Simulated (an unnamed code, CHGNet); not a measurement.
For PtGe₂ (Pnnm, No. 58, 6 atoms in the cell; start mp-1543), the machine-learned potential CHGNet 0.3.0 (trained on PBE and PBE+U data) gives:

volume per atom: 18.32 Å³/atom
formation enthalpy: -0.443 eV/atom

**Question.** What does PBE-D3(BJ) (unnamed code, PAW) give for the same quantities?

**Answer.** 
- equilibrium volume per atom: 17.57 Å³/atom (shrinks by 4.1 %)
- formation enthalpy: -0.354 eV/atom (moves by +0.089 eV/atom)

Changes are worked out from the printed values.

Unless a cell is named, each level is at its own relaxed cell (CHGNet 0.3.0 18.32, PBE-D3(BJ) 17.57 Å³/atom).

Levels without +SOC leave out spin–orbit coupling, which shifts energies and cells of such heavy elements.

Caveats: the relaxation could not lower the start's symmetry, so the cell can be a saddle point above a distorted one (CHGNet 0.3.0, PBE-D3(BJ)). The unnamed code's density-functional and Hartree–Fock values are scalar-relativistic unless marked +SOC, with PAW data made under PBE.

A start named mp-… is a Materials Project structure, which need not be a measured phase.
